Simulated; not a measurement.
## Band offsets of partners grown on ZnS (110), zinc blende or diamond type

Each partner is strained to ZnS; offsets are the partner's edge less that of ZnS.

Plane-wave PAW runs of the program at 420 eV without spin–orbit coupling: superlattices relaxed at PBE give the line-up of the potential, and HSE06 the edges of the strained bulks, on coarser meshes and at the points of PBE's edges. Conduction edges are the lowest valleys, and lattices are PBE's, which mostly lie over measured ones. Materials are held in the type named, stable or not, and perovskites are cubic and untilted by symmetry.

The rows are some of the partners computed. Left out are junctions whose potential tilts, (001) pairs without a common atom, and valence offsets over 3.5 eV, where the line-up is doubtful.

Partners: AlAs, AlP, GaAs, GaP.

### Question
Order them by their valence edge, lowest first.

### Answer
AlP (+0.86 eV), GaP (+1.19 eV), AlAs (+1.66 eV), GaAs (+1.96 eV)
